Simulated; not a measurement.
A periodic model of molten Si30N41Sc: The frame is taken from the liquid, at a set temperature of 3300 K (mean kinetic temperature of the stretch 3161 K), run with the CHGNet potential and a short-range wall. N atoms were pushed apart under 1.9 Å during the dynamics, to hinder bonds among them. The volume is set by the preparation, not predicted. It is a model cell: composition and starting density were chosen by hand, and all elements were melted together. Levels lie close to the Fermi energy in this frame, and no moments were tried. The stretch lasted under a few ps.

```
CELL_PARAMETERS angstrom
      9.33391     0.00000     0.00000
      0.00000     9.33391     0.00000
      0.00000     0.00000     9.33391
ATOMIC_POSITIONS crystal
  Si 0.56638 0.41931 0.97936
  Si 0.07519 0.41182 0.14941
  Si 0.92452 0.87497 0.66892
  Si 0.50636 0.66522 0.50465
  Si 0.07192 0.05093 0.10665
  Si 0.08525 0.11791 0.81960
  Si 0.31355 0.27697 0.90428
  Si 0.29197 0.17257 0.35525
  Si 0.08529 0.81961 0.92096
  Si 0.11824 0.31530 0.61266
  Si 0.64427 0.88725 0.46523
  Si 0.48320 0.99784 0.09071
  Si 0.79590 0.44255 0.70535
  Si 0.91790 0.69628 0.43804
  Si 0.96335 0.28828 0.92084
  Si 0.73091 0.20053 0.98417
  Si 0.78208 0.06909 0.24814
  Si 0.34331 0.93567 0.77534
  Si 0.36887 0.88460 0.28999
  Si 0.33388 0.48578 0.40862
  Si 0.86977 0.75331 0.08632
  Si 0.61519 0.71293 0.17983
  Si 0.83980 0.15537 0.65852
  Si 0.34510 0.56554 0.07282
  Si 0.60624 0.40985 0.45533
  Si 0.46595 0.03615 0.50071
  Si 0.19034 0.79182 0.49813
  Si 0.14085 0.69537 0.17274
  Si 0.55858 0.12840 0.75377
  Si 0.87383 0.41567 0.37065
  N  0.21417 0.81256 0.32011
  N  0.66344 0.69088 0.34658
  N  0.44951 0.85353 0.45799
  N  0.25354 0.48939 0.19412
  N  0.64855 0.09802 0.09998
  N  0.19138 0.98479 0.89403
  N  0.94455 0.72972 0.83014
  N  0.82077 0.39789 0.98958
  N  0.13797 0.50142 0.57740
  N  0.78161 0.85025 0.58281
  N  0.73094 0.09054 0.82161
  N  0.35994 0.06906 0.19382
  N  0.21881 0.27277 0.76054
  N  0.30810 0.65401 0.61350
  N  0.61119 0.55692 0.59415
  N  0.67391 0.02377 0.37107
  N  0.75349 0.52300 0.85074
  N  0.40866 0.06573 0.67268
  N  0.91157 0.52356 0.52544
  N  0.44203 0.32330 0.42820
  N  0.14291 0.54325 0.42042
  N  0.72361 0.35562 0.34096
  N  0.16337 0.26207 0.45938
  N  0.24385 0.71436 0.02472
  N  0.15374 0.27420 0.00766
  N  0.94522 0.31290 0.69861
  N  0.00362 0.64449 0.26679
  N  0.93915 0.11513 0.96814
  N  0.96439 0.10463 0.26268
  N  0.50101 0.22251 0.90193
  N  0.03945 0.85592 0.07333
  N  0.66272 0.22888 0.63474
  N  0.41100 0.43997 0.93007
  N  0.51293 0.58511 0.10696
  N  0.71544 0.73791 0.01749
  N  0.48981 0.84953 0.17812
  N  0.02614 0.83551 0.49300
  N  0.45924 0.59357 0.34788
  N  0.47274 0.93563 0.89931
  N  0.98669 0.03518 0.66110
  N  0.90594 0.52041 0.16674
  Sc 0.64743 0.71791 0.81134
```

Method: PBE, scalar-relativistic without spin-orbit coupling (plane waves to 420 eV, PAW). Sampling: the zone centre alone; Fermi-Dirac width 0.1 eV; no spin polarisation. One k-point is coarse where levels lie close to the Fermi energy, as here: forces can move by some tenths of an eV/Å on a denser mesh.

Q: What static pressure (without the ions' kinetic part) does the frame have on this sampling and cutoff?

A: 10.28 GPa

Q: Give the DFT forces beside those of the CHGNet potential, and the mean absolute difference of the components.

A: 
```json
[
 {"atom": "Si1", "Fx": "5.08", "Fy": "0.56", "Fz": "1.96", "Fx CHGNet": "4.89", "Fy CHGNet": "0.39", "Fz CHGNet": "1.93"},
 {"atom": "Si2", "Fx": "1.16", "Fy": "-1.26", "Fz": "0.81", "Fx CHGNet": "1.25", "Fy CHGNet": "-0.64", "Fz CHGNet": "-0.26"},
 {"atom": "Si3", "Fx": "3.26", "Fy": "-4.94", "Fz": "1.54", "Fx CHGNet": "2.38", "Fy CHGNet": "-5.04", "Fz CHGNet": "0.92"},
 {"atom": "Si4", "Fx": "-3.05", "Fy": "0.37", "Fz": "-0.28", "Fx CHGNet": "-2.94", "Fy CHGNet": "1.00", "Fz CHGNet": "-0.12"},
 {"atom": "Si5", "Fx": "-2.22", "Fy": "1.18", "Fz": "1.21", "Fx CHGNet": "-2.35", "Fy CHGNet": "0.43", "Fz CHGNet": "1.16"},
 {"atom": "Si6", "Fx": "1.53", "Fy": "-3.16", "Fz": "-2.34", "Fx CHGNet": "0.64", "Fy CHGNet": "-0.67", "Fz CHGNet": "-1.21"},
 {"atom": "Si7", "Fx": "4.34", "Fy": "3.25", "Fz": "1.79", "Fx CHGNet": "2.99", "Fy CHGNet": "2.24", "Fz CHGNet": "1.41"},
 {"atom": "Si8", "Fx": "2.92", "Fy": "0.54", "Fz": "2.49", "Fx CHGNet": "1.74", "Fy CHGNet": "1.77", "Fz CHGNet": "1.87"},
 {"atom": "Si9", "Fx": "4.29", "Fy": "-3.38", "Fz": "-7.94", "Fx CHGNet": "3.52", "Fy CHGNet": "-2.83", "Fz CHGNet": "-6.62"},
 {"atom": "Si10", "Fx": "1.57", "Fy": "2.51", "Fz": "1.55", "Fx CHGNet": "0.90", "Fy CHGNet": "1.60", "Fz CHGNet": "2.08"},
 {"atom": "Si11", "Fx": "4.44", "Fy": "-5.17", "Fz": "-0.19", "Fx CHGNet": "1.97", "Fy CHGNet": "-4.79", "Fz CHGNet": "0.70"},
 {"atom": "Si12", "Fx": "3.24", "Fy": "1.94", "Fz": "-6.65", "Fx CHGNet": "2.85", "Fy CHGNet": "1.62", "Fz CHGNet": "-5.75"},
 {"atom": "Si13", "Fx": "0.01", "Fy": "0.30", "Fz": "-6.08", "Fx CHGNet": "0.42", "Fy CHGNet": "-0.41", "Fz CHGNet": "-5.42"},
 {"atom": "Si14", "Fx": "-1.26", "Fy": "-0.58", "Fz": "-0.50", "Fx CHGNet": "-0.54", "Fy CHGNet": "-0.13", "Fz CHGNet": "0.13"},
 {"atom": "Si15", "Fx": "0.75", "Fy": "5.00", "Fz": "2.29", "Fx CHGNet": "1.10", "Fy CHGNet": "1.99", "Fz CHGNet": "0.55"},
 {"atom": "Si16", "Fx": "-0.83", "Fy": "-1.12", "Fz": "-3.04", "Fx CHGNet": "0.29", "Fy CHGNet": "0.27", "Fz CHGNet": "-2.32"},
 {"atom": "Si17", "Fx": "1.45", "Fy": "1.69", "Fz": "-2.85", "Fx CHGNet": "1.51", "Fy CHGNet": "2.07", "Fz CHGNet": "-2.47"},
 {"atom": "Si18", "Fx": "-1.02", "Fy": "-1.80", "Fz": "2.23", "Fx CHGNet": "-0.66", "Fy CHGNet": "-0.76", "Fz CHGNet": "2.57"},
 {"atom": "Si19", "Fx": "-1.23", "Fy": "2.42", "Fz": "0.79", "Fx CHGNet": "-0.97", "Fy CHGNet": "1.40", "Fz CHGNet": "0.38"},
 {"atom": "Si20", "Fx": "-3.11", "Fy": "-2.39", "Fz": "-1.56", "Fx CHGNet": "-2.80", "Fy CHGNet": "-1.29", "Fz CHGNet": "-1.01"},
 {"atom": "Si21", "Fx": "3.24", "Fy": "-0.22", "Fz": "0.95", "Fx CHGNet": "2.87", "Fy CHGNet": "-0.10", "Fz CHGNet": "0.02"},
 {"atom": "Si22", "Fx": "-2.00", "Fy": "0.41", "Fz": "-2.96", "Fx CHGNet": "-1.66", "Fy CHGNet": "0.34", "Fz CHGNet": "-2.46"},
 {"atom": "Si23", "Fx": "-2.74", "Fy": "-0.81", "Fz": "2.58", "Fx CHGNet": "-2.28", "Fy CHGNet": "-0.34", "Fz CHGNet": "2.09"},
 {"atom": "Si24", "Fx": "1.85", "Fy": "0.12", "Fz": "-6.73", "Fx CHGNet": "1.38", "Fy CHGNet": "0.70", "Fz CHGNet": "-5.50"},
 {"atom": "Si25", "Fx": "-3.37", "Fy": "-0.64", "Fz": "2.06", "Fx CHGNet": "-2.84", "Fy CHGNet": "-0.17", "Fz CHGNet": "1.81"},
 {"atom": "Si26", "Fx": "-3.34", "Fy": "4.23", "Fz": "-0.22", "Fx CHGNet": "-1.01", "Fy CHGNet": "2.42", "Fz CHGNet": "-0.48"},
 {"atom": "Si27", "Fx": "4.26", "Fy": "-4.41", "Fz": "1.82", "Fx CHGNet": "3.54", "Fy CHGNet": "-3.88", "Fz CHGNet": "1.75"},
 {"atom": "Si28", "Fx": "3.48", "Fy": "3.84", "Fz": "1.48", "Fx CHGNet": "3.71", "Fy CHGNet": "2.89", "Fz CHGNet": "0.27"},
 {"atom": "Si29", "Fx": "1.33", "Fy": "0.45", "Fz": "3.00", "Fx CHGNet": "1.50", "Fy CHGNet": "0.02", "Fz CHGNet": "2.15"},
 {"atom": "Si30", "Fx": "5.78", "Fy": "2.19", "Fz": "-0.84", "Fx CHGNet": "4.05", "Fy CHGNet": "1.94", "Fz CHGNet": "-0.59"},
 {"atom": "N31", "Fx": "-0.05", "Fy": "-1.00", "Fz": "-2.65", "Fx CHGNet": "-0.68", "Fy CHGNet": "-1.20", "Fz CHGNet": "-2.15"},
 {"atom": "N32", "Fx": "5.62", "Fy": "3.12", "Fz": "3.64", "Fx CHGNet": "3.20", "Fy CHGNet": "2.58", "Fz CHGNet": "3.83"},
 {"atom": "N33", "Fx": "1.77", "Fy": "0.16", "Fz": "2.03", "Fx CHGNet": "1.78", "Fy CHGNet": "0.61", "Fz CHGNet": "1.15"},
 {"atom": "N34", "Fx": "-5.33", "Fy": "-1.99", "Fz": "2.31", "Fx CHGNet": "-5.09", "Fy CHGNet": "-1.63", "Fz CHGNet": "2.82"},
 {"atom": "N35", "Fx": "1.78", "Fy": "-1.29", "Fz": "3.51", "Fx CHGNet": "1.33", "Fy CHGNet": "-1.03", "Fz CHGNet": "3.11"},
 {"atom": "N36", "Fx": "-1.12", "Fy": "-0.53", "Fz": "-1.63", "Fx CHGNet": "-0.71", "Fy CHGNet": "-0.73", "Fz CHGNet": "-1.51"},
 {"atom": "N37", "Fx": "1.95", "Fy": "3.81", "Fz": "-1.59", "Fx CHGNet": "1.63", "Fy CHGNet": "3.54", "Fz CHGNet": "-1.06"},
 {"atom": "N38", "Fx": "0.75", "Fy": "-3.87", "Fz": "-0.19", "Fx CHGNet": "-0.79", "Fy CHGNet": "-3.21", "Fz CHGNet": "-2.10"},
 {"atom": "N39", "Fx": "-0.26", "Fy": "1.97", "Fz": "-2.34", "Fx CHGNet": "-0.09", "Fy CHGNet": "2.49", "Fz CHGNet": "-4.33"},
 {"atom": "N40", "Fx": "-6.26", "Fy": "-1.76", "Fz": "-1.19", "Fx CHGNet": "-5.43", "Fy CHGNet": "-1.43", "Fz CHGNet": "-1.21"},
 {"atom": "N41", "Fx": "1.41", "Fy": "0.00", "Fz": "-0.25", "Fx CHGNet": "0.82", "Fy CHGNet": "-0.03", "Fz CHGNet": "-0.35"},
 {"atom": "N42", "Fx": "-4.30", "Fy": "1.55", "Fz": "3.09", "Fx CHGNet": "-3.76", "Fy CHGNet": "1.26", "Fz CHGNet": "3.33"},
 {"atom": "N43", "Fx": "-3.80", "Fy": "-2.61", "Fz": "-3.45", "Fx CHGNet": "-3.03", "Fy CHGNet": "-2.25", "Fz CHGNet": "-3.03"},
 {"atom": "N44", "Fx": "0.54", "Fy": "2.11", "Fz": "-1.34", "Fx CHGNet": "0.33", "Fy CHGNet": "2.37", "Fz CHGNet": "-2.55"},
 {"atom": "N45", "Fx": "1.54", "Fy": "-2.99", "Fz": "1.62", "Fx CHGNet": "1.95", "Fy CHGNet": "-3.03", "Fz CHGNet": "1.39"},
 {"atom": "N46", "Fx": "-1.59", "Fy": "1.43", "Fz": "1.19", "Fx CHGNet": "-1.75", "Fy CHGNet": "1.54", "Fz CHGNet": "0.93"},
 {"atom": "N47", "Fx": "-1.96", "Fy": "-0.01", "Fz": "1.27", "Fx CHGNet": "-2.19", "Fy CHGNet": "-0.55", "Fz CHGNet": "3.09"},
 {"atom": "N48", "Fx": "0.48", "Fy": "0.49", "Fz": "-2.64", "Fx CHGNet": "0.23", "Fy CHGNet": "0.30", "Fz CHGNet": "-2.34"},
 {"atom": "N49", "Fx": "-2.90", "Fy": "-0.07", "Fz": "0.34", "Fx CHGNet": "-2.41", "Fy CHGNet": "0.10", "Fz CHGNet": "0.66"},
 {"atom": "N50", "Fx": "-2.62", "Fy": "0.65", "Fz": "-0.44", "Fx CHGNet": "-1.82", "Fy CHGNet": "0.64", "Fz CHGNet": "-0.02"},
 {"atom": "N51", "Fx": "3.30", "Fy": "-1.48", "Fz": "5.31", "Fx CHGNet": "2.56", "Fy CHGNet": "-2.68", "Fz CHGNet": "6.21"},
 {"atom": "N52", "Fx": "-2.14", "Fy": "-2.41", "Fz": "-1.67", "Fx CHGNet": "-1.98", "Fy CHGNet": "-1.96", "Fz CHGNet": "-1.42"},
 {"atom": "N53", "Fx": "1.42", "Fy": "-3.15", "Fz": "-4.83", "Fx CHGNet": "1.60", "Fy CHGNet": "-3.16", "Fz CHGNet": "-4.33"},
 {"atom": "N54", "Fx": "-1.10", "Fy": "-0.95", "Fz": "-1.59", "Fx CHGNet": "-0.92", "Fy CHGNet": "-1.13", "Fz CHGNet": "-1.35"},
 {"atom": "N55", "Fx": "-1.37", "Fy": "0.76", "Fz": "2.20", "Fx CHGNet": "-1.66", "Fy CHGNet": "1.11", "Fz CHGNet": "2.10"},
 {"atom": "N56", "Fx": "-1.32", "Fy": "-0.73", "Fz": "1.62", "Fx CHGNet": "-0.64", "Fy CHGNet": "-0.26", "Fz CHGNet": "1.09"},
 {"atom": "N57", "Fx": "-5.83", "Fy": "-0.16", "Fz": "0.38", "Fx CHGNet": "-6.31", "Fy CHGNet": "-1.93", "Fz CHGNet": "-0.75"},
 {"atom": "N58", "Fx": "1.03", "Fy": "-0.59", "Fz": "-0.06", "Fx CHGNet": "0.86", "Fy CHGNet": "-0.61", "Fz CHGNet": "-0.10"},
 {"atom": "N59", "Fx": "-0.99", "Fy": "-0.94", "Fz": "-1.80", "Fx CHGNet": "-0.49", "Fy CHGNet": "-0.80", "Fz CHGNet": "-1.98"},
 {"atom": "N60", "Fx": "-1.00", "Fy": "-1.36", "Fz": "0.04", "Fx CHGNet": "-0.98", "Fy CHGNet": "-0.14", "Fz CHGNet": "0.23"},
 {"atom": "N61", "Fx": "-4.98", "Fy": "1.93", "Fz": "8.85", "Fx CHGNet": "-4.48", "Fy CHGNet": "1.70", "Fz CHGNet": "8.19"},
 {"atom": "N62", "Fx": "1.36", "Fy": "3.68", "Fz": "-3.60", "Fx CHGNet": "1.21", "Fy CHGNet": "2.50", "Fz CHGNet": "-2.55"},
 {"atom": "N63", "Fx": "-10.41", "Fy": "2.52", "Fz": "-1.05", "Fx CHGNet": "-8.15", "Fy CHGNet": "2.54", "Fz CHGNet": "-1.05"},
 {"atom": "N64", "Fx": "4.33", "Fy": "-2.01", "Fz": "-1.29", "Fx CHGNet": "4.12", "Fy CHGNet": "-1.86", "Fz CHGNet": "-1.23"},
 {"atom": "N65", "Fx": "-1.66", "Fy": "1.09", "Fz": "1.62", "Fx CHGNet": "-1.33", "Fy CHGNet": "0.92", "Fz CHGNet": "1.34"},
 {"atom": "N66", "Fx": "3.42", "Fy": "-3.09", "Fz": "-1.13", "Fx CHGNet": "3.33", "Fy CHGNet": "-2.96", "Fz CHGNet": "-1.07"},
 {"atom": "N67", "Fx": "-4.45", "Fy": "-0.72", "Fz": "3.07", "Fx CHGNet": "-3.14", "Fy CHGNet": "-0.81", "Fz CHGNet": "2.48"},
 {"atom": "N68", "Fx": "-0.86", "Fy": "-0.51", "Fz": "1.58", "Fx CHGNet": "0.25", "Fy CHGNet": "-0.15", "Fz CHGNet": "0.49"},
 {"atom": "N69", "Fx": "1.51", "Fy": "-0.32", "Fz": "1.19", "Fx CHGNet": "1.57", "Fy CHGNet": "-0.59", "Fz CHGNet": "1.09"},
 {"atom": "N70", "Fx": "1.52", "Fy": "5.89", "Fz": "2.29", "Fx CHGNet": "1.54", "Fy CHGNet": "5.18", "Fz CHGNet": "2.14"},
 {"atom": "N71", "Fx": "2.39", "Fy": "1.83", "Fz": "1.24", "Fx CHGNet": "3.74", "Fy CHGNet": "2.11", "Fz CHGNet": "3.42"},
 {"atom": "Sc72", "Fx": "0.37", "Fy": "0.42", "Fz": "-0.06", "Fx CHGNet": "0.30", "Fy CHGNet": "0.59", "Fz CHGNet": "-0.20"}
]
```
(forces in eV/Å)
Mean absolute difference 0.572 eV/Å against an r.m.s. DFT component of 2.75 eV/Å.
